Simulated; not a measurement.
Band offset of NaI/KCl (110) on KCl by the potential line-up, from a (110) superlattice of 7 layers of NaI and 7 of KCl (both in the rock salt type), in-plane lattice that of KCl; the cell holds Na7I7K7Cl7. Offsets are the edge of KCl less that of NaI.

Methods: PBE (plane waves to 420 eV, PAW); HSE06 (plane waves to 420 eV, PAW). Geometries and values that name no level are of the first. Scalar-relativistic, without spin–orbit coupling; PBE gaps are too small against experiment; with elements this heavy it can move edges by tenths of an eV. Its k-point mesh 5×4×1, Fermi–Dirac width 0.01 eV. HSE06 ran on meshes of its own (5×3×4, 5×3×5); its edges and gaps are taken over the mesh and over extra points off it, mostly where PBE has its edges.

```json
[
 {"quantity (eV)": "valence edge over the bulk's mean potential (HSE06)", "NaI": "-1.803", "KCl": "-2.693"},
 {"quantity (eV)": "conduction edge over the same (HSE06)", "NaI": "2.765", "KCl": "3.657"}
]
```

In the superlattice the mean electrostatic potential energy in KCl lies -1.130 eV against that in NaI (PBE).

Work out the offsets and the type of alignment.

Valence: -2.693 − (-1.803) + (-1.130) = -2.02 eV. Conduction: 3.657 − (2.765) + (-1.130) = -0.24 eV. The junction is type II (staggered).
